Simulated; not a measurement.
Consider O vacancy in tetragonal SrTiO3, charge state +2. Level of theory: PBE, PAW (plane waves to 420 eV).

Settings: 80 host sites, the relaxed PBE lattice, one k-point at (0.250, 0.250, 0.250), smearing 0.01 eV, spin-restricted, no image-charge correction. Energies are static. The charge state is imposed; whether it is stable for some Fermi level was not computed. Forms of the defect that were not tried may lie lower. The start lies 0.16 eV above the lowest site run (PBE).

Barriers: single points on a 2×2×2 k-point mesh shifted by half a step at the bands' geometries.

Relaxed starting cell (atoms counted from 1):

```xyz
79
Lattice="11.1106 0.0000 0.0000 0.0000 11.1106 0.0000 0.0000 0.0000 7.8936" Properties=species:S:1:pos:R:3 pbc="T T T"
Sr     2.8023    -0.0932     2.0021
Sr     2.7998     5.6488     1.9996
Sr     8.3533     0.0054     2.0357
Sr     8.3528     5.5864     2.0342
Sr    -0.0953     2.7913     2.0034
Sr     0.0174     8.3509     2.0347
Sr     5.6472     2.7885     1.9987
Sr     5.5982     8.3500     2.0341
Ti     0.0356     0.0287     0.0954
Ti     0.0264     5.5818     0.0860
Ti     5.5968     0.0104     0.0800
Ti     5.5995     5.5916     0.0791
Ti     2.8005     2.8033    -0.1294
Ti     2.8132     8.3497     0.0562
Ti     8.3539     2.8025     0.0564
Ti     8.3807     8.3601     0.0454
O      2.7558     8.3054     1.9469
O      8.3145     2.7356     1.9465
O      8.3174     8.2973     1.9416
O     -0.0700    -0.0442     1.9463
O     -0.0719     5.6383     1.9463
O      5.6107    -0.0443     1.9488
O      5.6137     5.6409     1.9437
O      1.3968     4.0803     0.2128
O      1.3604     9.7061    -0.0276
O      6.9024     4.1353    -0.0281
O      6.9060     9.7085    -0.0688
O      1.4162     1.4115     0.1592
O      1.3863     6.9062    -0.0495
O      6.9169     1.3750    -0.0535
O      6.9294     6.9143    -0.1080
O      4.0827     4.1145     0.2209
O      4.1342     9.7239    -0.0060
O      9.6983     4.1586    -0.0031
O      9.7015     9.7236    -0.0548
O      4.0847     1.4281     0.1889
O      4.1499     6.9304    -0.0570
O      9.7143     1.3828    -0.0563
O      9.7216     6.9308    -0.1023
Sr    -0.1046     2.7824     5.9738
Sr     0.0267     8.3604     5.9695
Sr     5.6893     2.7882     5.9534
Sr     5.5833     8.3564     5.9663
Sr     2.7925    -0.1014     5.9732
Sr     2.7992     5.6915     5.9545
Sr     8.3641     0.0173     5.9671
Sr     8.3601     5.5736     5.9679
Ti     2.8010     2.8019     4.0577
Ti     2.8130     8.3555     3.9984
Ti     8.3586     2.8057     3.9980
Ti     8.3816     8.3637     4.0451
Ti     0.0472     0.0408     4.0015
Ti     0.0386     5.5690     4.0032
Ti     5.5830     0.0260     4.0004
Ti     5.5871     5.5811     4.0066
O      0.1059     0.0904     5.8814
O      0.1083     5.3869     5.8850
O      5.4038     0.0931     5.8885
O      5.4150     5.4013     5.8808
O      2.7929     2.8221     5.9078
O      2.7669     8.3510     5.8948
O      8.3301     2.7958     5.8944
O      8.3263     8.3556     5.8981
O      4.0736     1.4145     3.7132
O      4.1308     6.9133     3.9350
O      9.6947     1.3630     3.9386
O      9.7086     6.9060     3.9989
O      4.1017     4.0935     3.6903
O      4.1503     9.7074     3.9152
O      9.7195     4.1361     3.9088
O      9.7247     9.7075     3.9613
O      1.4027     1.4276     3.7423
O      1.3709     6.9211     3.9605
O      6.9010     1.3928     3.9626
O      6.9067     6.9270     4.0155
O      1.4221     4.1001     3.6838
O      1.3770     9.7179     3.9086
O      6.9237     4.1522     3.9058
O      6.9201     9.7316     3.9664
```
Cell charge +2.

End state 1 differs by these moves (Å; atoms that move under 0.15 Å are left out):

| atom | element | Δx | Δy | Δz |
|---|---|---|---|---|
| 10 | Ti | -0.15 | 0.12 | -0.05 |
| 13 | Ti | 0.12 | -0.14 | 0.17 |
| 21 | O | 0.23 | -0.19 | -0.05 |
| 24 | O | 1.28 | -1.13 | 1.68 |
| 28 | O | 0.00 | 0.09 | -0.19 |
| 29 | O | 0.18 | -0.14 | 0.03 |
| 31 | O | 0.14 | -0.03 | 0.10 |
| 32 | O | -0.09 | 0.23 | -0.26 |
| 34 | O | 0.15 | 0.03 | -0.04 |
| 36 | O | 0.19 | 0.08 | -0.14 |
| 37 | O | 0.18 | 0.17 | 0.07 |
| 39 | O | 0.11 | 0.12 | 0.15 |
| 59 | O | 0.15 | 0.21 | 0.02 |
| 64 | O | 0.05 | -0.01 | 0.15 |
| 68 | O | 0.15 | 0.05 | 0.26 |
| 72 | O | -0.04 | 0.06 | 0.19 |
| 76 | O | 0.07 | 0.17 | 0.27 |
| 78 | O | 0.10 | 0.10 | 0.05 |

Task: Estimate the forward and backward barriers to end state 1 that PBE, PAW returns for this input.

Result: forward 0.29 eV, backward 0.45 eV; at the saddle point atom 24 has neighbours Ti at 1.76 Å. The check of the saddle point's order was inconclusive, and it lies on a symmetry element of the cell, where a band can be held.
